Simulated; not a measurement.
The parent structure is HgTe in the zinc blende structure (space group F-43m, No. 216).

```xyz
2
Lattice="0.0000 3.2549 3.2549 3.2549 0.0000 3.2549 3.2549 3.2549 0.0000" Properties=species:S:1:pos:R:3 pbc="T T T"
Hg     0.0000     0.0000     0.0000
Te     1.6274     1.6274     1.6274
```

Cartesian axes are those of the cell as printed.

Calculations: PBEsol (PAW, scalar-relativistic without spin-orbit coupling).

Base values:

```
Quantity                         Value
-----------------------------  -------
Shortest interatomic distance  2.819 Å
Pressure                       0.0 GPa
Band gap                          zero
```

Modification: the cell is stretched by 0.50 % along z with no lateral relaxation; the atoms relax in the strained cell.

### Question
Predict the new energy relative to the base, shortest interatomic distance, pressure and band gap.

### Answer
The energy is nearly the same; the shortest interatomic distance grows by 0.005 Å to 2.824 Å; the pressure (mean of the normal stresses, compression positive) goes from zero to -0.2 GPa; the band gap stays zero.

With Hg and Te present, leaving out spin-orbit coupling can change the band edges. Whether these cells are dynamically stable was not tested. All final runs are without spin polarisation. The zero gap of unstrained HgTe is a property of the material: it is a semimetal with an inverted band order, whose highest filled and lowest empty levels meet at Γ by symmetry.
